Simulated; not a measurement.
## A computed series for AlAs: thickness series

Start from AlAs in the wurtzite structure (space group P6_3mc, No. 186; a model cell, its experimental status unchecked).

```
AlAs
1.0
    4.04122     0.00000     0.00000
   -2.02061     3.49980     0.00000
    0.00000     0.00000     6.64341
Al As
2 2
Direct
  0.66667   0.33333   0.99985
  0.33333   0.66667   0.49985
  0.66667   0.33333   0.62535
  0.33333   0.66667   0.12535
```

Cartesian axes are those of the cell as printed.

Free-standing slabs (4 atom(s) a layer) normal to the y axis with 15 Å of vacuum; in-plane cell held at bulk.

Levels (PAW, earlier PAW set): PBE (420 eV, no spin-orbit coupling); PBEsol (420 eV, no spin-orbit coupling).

The base cell above is that of PBE; each level relaxes its own structures.

| case | shift of the gap caused by the change, PBE | shift of the gap caused by the change, PBEsol |
|---|---|---|
| 1 layer | +0.70 eV | ? |
| 2 layers | -0.07 eV | ? |
| 3 layers | -0.12 eV | -0.14 eV |
| 4 layers | -0.21 eV | -0.23 eV |

**Question.** Complete the table.

**Answer.** 
- 1 layer, shift of the gap caused by the change, PBEsol: +0.80 eV
- 2 layers, shift of the gap caused by the change, PBEsol: -0.10 eV

The two levels differ by at most about 0.10 eV. They put the cases in the same order.

Gaps are Kohn–Sham eigenvalue differences; semilocal functionals usually give less than the measured gap. Whether these cells are dynamically stable was not tested. This is not the structure that AlAs has at room temperature and ambient pressure.
